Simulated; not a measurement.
Li2Se: response to strain

The reference is Li2Se in the anti-fluorite structure (space group Fm-3m, No. 225; a = 5.9448 Å). Axes: x, y, z lie along the cube axes.

Strains are applied to the cell and any free atomic positions relax; under biaxial strain the out-of-plane vector relaxes too.

Calculations: PBEsol/PAW, no SOC.

Notes on the quantities. energy relative to the base: free energy F.

| biaxial strain, plane normal [111], relaxed out of plane (%) | energy relative to the base (meV/atom) |
|---|---|
| -2.5 | 6.0 |
| -2.08 | 4.1 |
| -1.67 | 2.6 |
| -1.25 | 1.5 |
| -0.83 | 0.6 |
| -0.42 | ? |
| 0 | 0.0 |

### Question
Fit ΔE = Aε² + Bε³ (ε in %) to the rows shown and predict the withheld row.

### Answer
Least squares on the printed values gives A = 0.899 and B = -0.024 meV/atom (largest residual 0.0 meV/atom); this predicts 0.2 meV/atom, and the run gives 0.2 meV/atom, in agreement.

Whether these cells are dynamically stable was not tested.
